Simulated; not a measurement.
```yaml
crystal:
  lattice:
    - [4.04380, 0.00000, 0.00000]
    - [-2.02190, 3.50203, 0.00000]
    - [0.00000, 0.00000, 79.62313]
  atoms:
    - { symbol: Al, position: [0.00000, 0.00000, 0.00007] }
    - { symbol: As, position: [0.00000, 0.00000, 0.03132] }
    - { symbol: Al, position: [0.66667, 0.33333, 0.04170] }
    - { symbol: As, position: [0.66667, 0.33333, 0.07285] }
    - { symbol: Al, position: [0.33333, 0.66667, 0.08332] }
    - { symbol: As, position: [0.33333, 0.66667, 0.11458] }
    - { symbol: Al, position: [0.66667, 0.33333, 0.12503] }
    - { symbol: As, position: [0.66667, 0.33333, 0.15628] }
    - { symbol: Al, position: [0.33333, 0.66667, 0.16667] }
    - { symbol: As, position: [0.33333, 0.66667, 0.19781] }
    - { symbol: Al, position: [0.00000, 0.00000, 0.20829] }
    - { symbol: As, position: [0.00000, 0.00000, 0.23954] }
    - { symbol: Al, position: [0.33333, 0.66667, 0.24999] }
    - { symbol: As, position: [0.33333, 0.66667, 0.28124] }
    - { symbol: Al, position: [0.00000, 0.00000, 0.29170] }
    - { symbol: As, position: [0.00000, 0.00000, 0.32294] }
    - { symbol: Al, position: [0.33333, 0.66667, 0.33340] }
    - { symbol: As, position: [0.33333, 0.66667, 0.36466] }
    - { symbol: Al, position: [0.00000, 0.00000, 0.37504] }
    - { symbol: As, position: [0.00000, 0.00000, 0.40619] }
    - { symbol: Al, position: [0.66667, 0.33333, 0.41666] }
    - { symbol: As, position: [0.66667, 0.33333, 0.44791] }
    - { symbol: Al, position: [0.00000, 0.00000, 0.45837] }
    - { symbol: As, position: [0.00000, 0.00000, 0.48962] }
    - { symbol: Al, position: [0.66667, 0.33333, 0.50000] }
    - { symbol: As, position: [0.66667, 0.33333, 0.53115] }
    - { symbol: Al, position: [0.33333, 0.66667, 0.54162] }
    - { symbol: As, position: [0.33333, 0.66667, 0.57287] }
    - { symbol: Al, position: [0.66667, 0.33333, 0.58333] }
    - { symbol: As, position: [0.66667, 0.33333, 0.61457] }
    - { symbol: Al, position: [0.33333, 0.66667, 0.62503] }
    - { symbol: As, position: [0.33333, 0.66667, 0.65627] }
    - { symbol: Al, position: [0.66667, 0.33333, 0.66673] }
    - { symbol: As, position: [0.66667, 0.33333, 0.69799] }
    - { symbol: Al, position: [0.33333, 0.66667, 0.70837] }
    - { symbol: As, position: [0.33333, 0.66667, 0.73952] }
    - { symbol: Al, position: [0.00000, 0.00000, 0.74999] }
    - { symbol: As, position: [0.00000, 0.00000, 0.78124] }
    - { symbol: Al, position: [0.33333, 0.66667, 0.79170] }
    - { symbol: As, position: [0.33333, 0.66667, 0.82295] }
    - { symbol: Al, position: [0.00000, 0.00000, 0.83333] }
    - { symbol: As, position: [0.00000, 0.00000, 0.86448] }
    - { symbol: Al, position: [0.66667, 0.33333, 0.87495] }
    - { symbol: As, position: [0.66667, 0.33333, 0.90621] }
    - { symbol: Al, position: [0.00000, 0.00000, 0.91666] }
    - { symbol: As, position: [0.00000, 0.00000, 0.94790] }
    - { symbol: Al, position: [0.66667, 0.33333, 0.95836] }
    - { symbol: As, position: [0.66667, 0.33333, 0.98961] }
```

The numbers are results of PBE (plane waves to 420 eV, PAW), not measurements. No spin–orbit coupling; PBE gaps are too small against experiment. Its k-point mesh 9×9×1, Fermi–Dirac width 0.01 eV.

Task: Which polytype is this, and how does it compare with the cubic form?

Result: AlAs 24R (hchhchhh), stacking ACBCBABABACACBCBCBABACAC, hexagonality 75 %, space group R3m (a stacking that need not occur in nature); +4.0 meV/atom against 3C, layer spacing over a = 0.8204 (ideal 0.8165).
